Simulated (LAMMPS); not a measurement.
Uniaxial tests with the axis varied; first case: a wire of Si (diamond structure), 30 Å across along [-1-12] of the conventional cell, 3248 atoms, pulled at 1e+09 /s and 300 K to an engineering strain of 0.35.

Computed with classical MD, pair style tersoff/mod/c, file Si.tersoff.modc, run in LAMMPS.

```
axis   first peak stress  Young's modulus  strain there
-----  -----------------  ---------------  ------------
-1-12            9.2 GPa          130 GPa          0.15
110               10 GPa          140 GPa          0.15
111               13 GPa          130 GPa          0.14
```

Caution: the potential's cutoff function between first and second neighbours stiffens stretched bonds, which raises strength and failure strain.
